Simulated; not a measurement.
Results of PBEsol-D3(BJ) (PAW) for cubic perovskite RbZnF3.

Settings: plane-wave cutoff 520 eV, 8×8×8 k mesh, Fermi–Dirac smearing 0.01 eV, scalar-relativistic PAW data made under PBE.

Computed at the level's own relaxed cell.

**Question.** Predict the equilibrium volume per atom, smallest direct gap on the k points sampled, pressure derivative B′ of the bulk modulus, lattice constant a and bulk modulus.

**Answer.** 
- equilibrium volume per atom = 13.53 Å³/atom
- smallest direct gap on the k points sampled = 5.35 eV
- pressure derivative B′ of the bulk modulus = 4.8
- lattice constant a = 4.075 Å
- bulk modulus = 83.9 GPa

Measured, for comparison: equilibrium volume per atom 14.01 Å³/atom (temperature not stated, no zero-point or thermal correction; as tabulated in Moreira and Dias (2007), arXiv:cond-mat/0703451). Computed (rounded) less measured: equilibrium volume per atom -3.4 %.

Spin–orbit coupling is not included.

Computed values are for the static lattice.

It cost about 60 core-seconds (a rough figure) of CPU time.
